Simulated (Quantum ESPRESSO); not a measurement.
σyz against shear in fcc Au (space group 225): C44 (Quantum ESPRESSO, PBE)

```xyz
1
Lattice="0.0000 2.0813 2.0813 2.0772 0.0042 2.0772 2.0772 2.0772 0.0042" Properties=species:S:1:pos:R:3 pbc="T T T"
Au     0.0000     0.0000     0.0000
```

Method: PBE, GBRV 1.5 ultrasoft (PBE) pseudopotentials (plane waves; Quantum ESPRESSO). Settings: ecutwfc = 52 Ry; ecutrho = 416 Ry; occupations = smearing; smearing = fd; degauss = 0.0036749 Ry; potentials = {Au: au_pbe_v1.uspp.F.UPF}; K_POINTS = automatic 36 36 36 0 0 0; conv_thr = 1e-10 Ry. The cell above is the first row's. The rows shear the cubic cell: the yz and zy parts of the deformation are each γ/2. At γ = 0 the shear stress vanishes by symmetry. Stress is positive in tension. In all rows the k mesh is held.

```csv
γ (%),σyz (GPa)
0.4,0.106
0.8,0.212
1.2,0.318
1.6,0.425
2.0,0.535
2.4,0.647
2.8,?
```

Taking a straight line for σyz over the 6 complete rows: With u = γ - 1.4, the rows have u = -1.0000, -0.6000, -0.2000, 0.2000, 0.6000, 1.0000. Means: u 0, σyz 0.3738. About the means, the sum of products is 0.75620 and the sum of squares of u is 2.8000; the slope is their ratio. Least squares gives σyz = 0.3738 + 0.27007·u. Residuals (row less fit): 0.0023, 0.0002, -0.0018, -0.0028, -0.0008, 0.0031; standard error 0.0026 (degrees of freedom: 4). The slope of the line, 0.27007 GPa per cent, gives C44 ≈ 100 × 0.27007 = 27 GPa, for the static lattice.

Question: Estimate the missing σyz (γ = 2.8); what did the run itself give?

Answer: u = 1.4000, so σyz = 0.3738 + 0.27007 × 1.4000 = 0.7519 GPa. The calculation gives 0.762 GPa, 0.0101 GPa above the prediction (1.5 % of the range of σyz in the table). The row lies outside the fitted rows, so this is an extrapolation. From the scatter of the fitted rows alone, a prediction at this place has a standard error of 0.0035 GPa, so the miss is 2.9 times that.

Carrying the step between the two nearest rows on in a straight line would have given 0.759, off by 0.003; series whose last step already gives the withheld value aren't shown. The reference cell has the volume at which an earlier scan in this program and functional put its minimum by a fit. The unstrained cell stands at a pressure of -0.05 GPa, and the constants belong to that pressure. Spin-orbit coupling is off. Without a gap such slopes are sensitive to mesh and smearing. Cutoffs and mesh are single choices, not tested for convergence of this quantity. Series with a scatter that would blur these digits, or in which a gap closes, are not shown. Strain series were run only where this level's volume lies within 10 % of a first guess from the measured size.
